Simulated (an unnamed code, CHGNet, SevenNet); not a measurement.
CdI2 (P3m1, No. 156, 9 atoms in the cell; start mp-570437; another space group than a measured phase of this formula): properties by level of theory

```json
[
 {"level (code)": "CHGNet-r²SCAN", "equilibrium lattice constant a (Å)": "4.287", "c axis length (Å)": "21.565"},
 {"level (code)": "SevenNet-l3i5", "equilibrium lattice constant a (Å)": "4.337", "c axis length (Å)": "23.240"},
 {"level (code)": "PBE (unnamed code)", "equilibrium lattice constant a (Å)": "4.330", "c axis length (Å)": "23.223"},
 {"level (code)": "PBEsol (unnamed code)", "equilibrium lattice constant a (Å)": "4.221", "c axis length (Å)": "20.913"},
 {"level (code)": "PBE-D3(BJ) (unnamed code)", "equilibrium lattice constant a (Å)": "4.242", "c axis length (Å)": "20.475"}
]
```

Caveats: the relaxation could not lower the start's symmetry, so the cell can be a saddle point above a distorted one (CHGNet-r²SCAN, SevenNet-l3i5, PBE, PBEsol, PBE-D3(BJ)). The unnamed code's density-functional and Hartree–Fock values are scalar-relativistic unless marked +SOC, with PAW data made under PBE.

Computed values are for the static lattice.

A start named mp-… is a Materials Project structure, which need not be a measured phase.

The unnamed code is an electronic-structure program.
